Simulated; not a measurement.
Structure of amorphous Si30N42 on hcp Ru (0001) (periodic cell): The first 48 atoms are the crystal; the cell repeats, so the film has two interfaces. The lateral cell is the crystal's; the film's thickness and make-up were set by hand, and it can trade atoms with the crystal's faces. No test for moments was run.

The film was packed at random, melted and quenched on the CHGNet potential while the crystal's atoms were held, annealed with the faces free, and all was then relaxed with DFT. N atoms were pushed apart under 1.9 Å during the dynamics, to hinder bonds among them. The hot cell started wider than the set density and was brought back towards it in steps. It is the lowest in DFT energy of 8 quenches. It is a model cell: composition and starting density were chosen by hand. No dispersion term was used.

```yaml
crystal:
  lattice:
    - [8.16420, 0.00000, 0.00000]
    - [0.00000, 9.42721, 0.00000]
    - [0.00000, 0.00000, 19.40679]
  atoms:
    - { symbol: Ru, position: [0.14317, 0.06636, 0.01032] }
    - { symbol: Ru, position: [0.95583, 0.32223, 0.01774] }
    - { symbol: Ru, position: [0.12865, 0.57711, 0.01806] }
    - { symbol: Ru, position: [0.97014, 0.83388, 0.01878] }
    - { symbol: Ru, position: [0.46738, 0.07428, 0.01807] }
    - { symbol: Ru, position: [0.30851, 0.32894, 0.02229] }
    - { symbol: Ru, position: [0.47614, 0.57731, 0.00222] }
    - { symbol: Ru, position: [0.29630, 0.81785, 0.00628] }
    - { symbol: Ru, position: [0.80373, 0.07338, 0.99864] }
    - { symbol: Ru, position: [0.63803, 0.31666, 0.01701] }
    - { symbol: Ru, position: [0.81806, 0.57869, 0.01962] }
    - { symbol: Ru, position: [0.63863, 0.83679, 0.00855] }
    - { symbol: Ru, position: [0.97389, 0.15738, 0.12439] }
    - { symbol: Ru, position: [0.13776, 0.41335, 0.12715] }
    - { symbol: Ru, position: [0.97546, 0.66252, 0.12759] }
    - { symbol: Ru, position: [0.13883, 0.91332, 0.12465] }
    - { symbol: Ru, position: [0.30472, 0.16014, 0.12532] }
    - { symbol: Ru, position: [0.47503, 0.41700, 0.13017] }
    - { symbol: Ru, position: [0.30856, 0.65820, 0.12218] }
    - { symbol: Ru, position: [0.47327, 0.90933, 0.12243] }
    - { symbol: Ru, position: [0.63753, 0.15853, 0.12513] }
    - { symbol: Ru, position: [0.80260, 0.41240, 0.12943] }
    - { symbol: Ru, position: [0.63893, 0.66210, 0.12445] }
    - { symbol: Ru, position: [0.80508, 0.91192, 0.12525] }
    - { symbol: Ru, position: [0.13868, 0.08020, 0.23741] }
    - { symbol: Ru, position: [0.97383, 0.33010, 0.23590] }
    - { symbol: Ru, position: [0.14179, 0.58248, 0.23698] }
    - { symbol: Ru, position: [0.97506, 0.83513, 0.23746] }
    - { symbol: Ru, position: [0.47405, 0.07914, 0.23623] }
    - { symbol: Ru, position: [0.30737, 0.33206, 0.23604] }
    - { symbol: Ru, position: [0.47647, 0.58541, 0.23603] }
    - { symbol: Ru, position: [0.30662, 0.82945, 0.23363] }
    - { symbol: Ru, position: [0.80336, 0.08000, 0.23255] }
    - { symbol: Ru, position: [0.64153, 0.32728, 0.23655] }
    - { symbol: Ru, position: [0.80852, 0.58322, 0.23733] }
    - { symbol: Ru, position: [0.64166, 0.83209, 0.23503] }
    - { symbol: Ru, position: [0.97026, 0.16849, 0.34222] }
    - { symbol: Ru, position: [0.14493, 0.41597, 0.34445] }
    - { symbol: Ru, position: [0.98546, 0.67552, 0.34286] }
    - { symbol: Ru, position: [0.14084, 0.92519, 0.35226] }
    - { symbol: Ru, position: [0.30828, 0.16263, 0.34250] }
    - { symbol: Ru, position: [0.47373, 0.42140, 0.33958] }
    - { symbol: Ru, position: [0.31217, 0.65871, 0.34353] }
    - { symbol: Ru, position: [0.48290, 0.91458, 0.34146] }
    - { symbol: Ru, position: [0.63203, 0.16908, 0.35119] }
    - { symbol: Ru, position: [0.81290, 0.41077, 0.34861] }
    - { symbol: Ru, position: [0.64157, 0.66650, 0.34534] }
    - { symbol: Ru, position: [0.80091, 0.92176, 0.34574] }
    - { symbol: Si, position: [0.35762, 0.26264, 0.66967] }
    - { symbol: Si, position: [0.56374, 0.49707, 0.76609] }
    - { symbol: Si, position: [0.70674, 0.87658, 0.46636] }
    - { symbol: Si, position: [0.60342, 0.07286, 0.78946] }
    - { symbol: Si, position: [0.21055, 0.95590, 0.62879] }
    - { symbol: Si, position: [0.10027, 0.21069, 0.45108] }
    - { symbol: Si, position: [0.76150, 0.30509, 0.85744] }
    - { symbol: Si, position: [0.08707, 0.73085, 0.73884] }
    - { symbol: Si, position: [0.41656, 0.32780, 0.86800] }
    - { symbol: Si, position: [0.11127, 0.91829, 0.86968] }
    - { symbol: Si, position: [0.83753, 0.57260, 0.44000] }
    - { symbol: Si, position: [0.71238, 0.74166, 0.67666] }
    - { symbol: Si, position: [0.22982, 0.47872, 0.55179] }
    - { symbol: Si, position: [0.41812, 0.37742, 0.45499] }
    - { symbol: Si, position: [0.09073, 0.39427, 0.68881] }
    - { symbol: Si, position: [0.12895, 0.34773, 0.92909] }
    - { symbol: Si, position: [0.47236, 0.86975, 0.90293] }
    - { symbol: Si, position: [0.03340, 0.76551, 0.52507] }
    - { symbol: Si, position: [0.33444, 0.92993, 0.48071] }
    - { symbol: Si, position: [0.77264, 0.29362, 0.46174] }
    - { symbol: Si, position: [0.89118, 0.06226, 0.56764] }
    - { symbol: Si, position: [0.61492, 0.58527, 0.53367] }
    - { symbol: Si, position: [0.73032, 0.24582, 0.67194] }
    - { symbol: Si, position: [0.93147, 0.99025, 0.72220] }
    - { symbol: Si, position: [0.44965, 0.82117, 0.72664] }
    - { symbol: Si, position: [0.25613, 0.61067, 0.85987] }
    - { symbol: Si, position: [0.87962, 0.50313, 0.59219] }
    - { symbol: Si, position: [0.55023, 0.01074, 0.59859] }
    - { symbol: Si, position: [0.11611, 0.19330, 0.80266] }
    - { symbol: Si, position: [0.95436, 0.48330, 0.81388] }
    - { symbol: N, position: [0.37618, 0.69496, 0.92047] }
    - { symbol: N, position: [0.79578, 0.26226, 0.94308] }
    - { symbol: N, position: [0.73761, 0.47874, 0.82024] }
    - { symbol: N, position: [0.32417, 0.82222, 0.40754] }
    - { symbol: N, position: [0.92880, 0.18917, 0.50444] }
    - { symbol: N, position: [0.21191, 0.35412, 0.48395] }
    - { symbol: N, position: [0.05606, 0.54608, 0.74026] }
    - { symbol: N, position: [0.39199, 0.48352, 0.81802] }
    - { symbol: N, position: [0.89504, 0.80584, 0.71687] }
    - { symbol: N, position: [0.20585, 0.87108, 0.54797] }
    - { symbol: N, position: [0.67654, 0.66038, 0.95808] }
    - { symbol: N, position: [0.89459, 0.36401, 0.65282] }
    - { symbol: N, position: [0.14907, 0.75619, 0.82424] }
    - { symbol: N, position: [0.97569, 0.96574, 0.93797] }
    - { symbol: N, position: [0.23377, 0.06986, 0.44006] }
    - { symbol: N, position: [0.42758, 0.51488, 0.52372] }
    - { symbol: N, position: [0.47254, 0.38760, 0.94931] }
    - { symbol: N, position: [0.72743, 0.62683, 0.60864] }
    - { symbol: N, position: [0.77783, 0.45523, 0.51549] }
    - { symbol: N, position: [0.05710, 0.01899, 0.79552] }
    - { symbol: N, position: [0.19694, 0.25720, 0.72896] }
    - { symbol: N, position: [0.06194, 0.59544, 0.57506] }
    - { symbol: N, position: [0.94603, 0.29657, 0.81471] }
    - { symbol: N, position: [0.67089, 0.69031, 0.46402] }
    - { symbol: N, position: [0.08773, 0.51066, 0.88502] }
    - { symbol: N, position: [0.23661, 0.23779, 0.87064] }
    - { symbol: N, position: [0.86765, 0.89141, 0.53202] }
    - { symbol: N, position: [0.56441, 0.66352, 0.73161] }
    - { symbol: N, position: [0.70756, 0.13266, 0.60161] }
    - { symbol: N, position: [0.24699, 0.39707, 0.62918] }
    - { symbol: N, position: [0.55137, 0.33552, 0.69903] }
    - { symbol: N, position: [0.01246, 0.67416, 0.44948] }
    - { symbol: N, position: [0.28714, 0.96081, 0.91842] }
    - { symbol: N, position: [0.56934, 0.24409, 0.46024] }
    - { symbol: N, position: [0.36870, 0.08963, 0.63037] }
    - { symbol: N, position: [0.24624, 0.82418, 0.69476] }
    - { symbol: N, position: [0.57670, 0.21837, 0.83862] }
    - { symbol: N, position: [0.76220, 0.10331, 0.73501] }
    - { symbol: N, position: [0.50078, 0.92085, 0.80376] }
    - { symbol: N, position: [0.57878, 0.87970, 0.66051] }
    - { symbol: N, position: [0.01931, 0.03470, 0.64183] }
    - { symbol: N, position: [0.53104, 0.94039, 0.51573] }
```

The numbers are results of PBE, scalar-relativistic without spin-orbit coupling (plane waves to 420 eV, PAW), not measurements. Sampling: a 3×3×1 Γ-centred mesh; Fermi-Dirac width 0.1 eV; no spin polarisation. On the 2D mesh stress components reach 2.4 GPa and force components 0.13 eV/Å. The crystal spans z = 19.4 to 6.8 Å across the cell's face (c = 19.4 Å).

The crystal's two faces differ, so a field can run across the layers.

The simulated quench (nominally 730 K/ps over its main leg) is rapid and tends to freeze in more defects than a deposited or slowly cooled glass has. A cell of this size samples the disorder only roughly.

log10 of the states by slice (weights in the atoms' Voronoi cells, binned by the atoms' height, so slices without atoms are blank; states per eV and 1 Å slice, plus 0.01; Gaussian width 0.15 eV), x = z in Å, y = E - EF in eV:

```
|% # # #-*+*********|
|% # # %=*++++*+*+**|
|% % % %+*+===++*+**|
|% % % @+*====++++**|
|@ @ @ @=*==--++++**|
|@ @ @ @=*=---+**+**|
|@ @ @ @=*=-==+*++**|
|@ @ @ @=*=---=+++**|
|@ @ @ @=*=-::-===**|
|@ @ @ @=*=-:.:--=**|
|% % % @=*=-:.::-=**|
|@ % % @=*=-:.::-=**|
|@ % % @=*+-:.::-=**|
|@ @ % @=*+=-:::==**|
|@ @ @ @=*+=-:::==**|
|@ @ @ @=*+=-:::==**|
|@ @ @ @=#+=---:=+**|
|@ @ @ @=#*+===:++**|
|@ @ @ @=#***+*=*+**|
|@ @ @ @=###**#+#***|
|@ @ @ @=####*#+#**#|
|@ @ @ @=#####%*%*#*|
|@ @ @ @=#####%*%*#*|
|@ @ @ @=####*#*%*#*|
|@ @ @ @+##*#*#+#*#*|
|@ @ @ @+##*#*#+#*#*|
|@ @ @ @+##*#*#*#*#*|
|@ @ @ @+##*#*#*#*##|
|@ @ @ @+##*#*#*#*#*|
|% @ @ @+##*###+#*#*|
|% @ @ @+######*#*#*|
|% @ @ @+######*#*#*|
|% @ @ @+######*#*##|
|% @ @ %+######*#*##|
|% % % %*#####%*%###|
```
Scale: ten equal steps from -2.000 (start of ' ') to 1.362 (end of '@'), in the order ' .:-=+*#%@'; x runs from 0.511 to 18.9, y from -6.00 (bottom) to 2.50 (top).

The crystal has no gap. Summed from the Fermi level, the states in the middle of the film pass 0.03 per atom as follows. Filled states set in 1.7 eV below the Fermi level and empty ones 0.9 eV above. These are onsets in a thin model, which defect states and tails from the crystal can set; they aren't measured barriers. The first filled states in the film are sparse, and may be band tails, defect states or tails from the crystal: its filled states pass 0.2 per atom only at -2.5 eV. Semilocal gaps of insulators fall short by up to several eV, and these onsets with them.
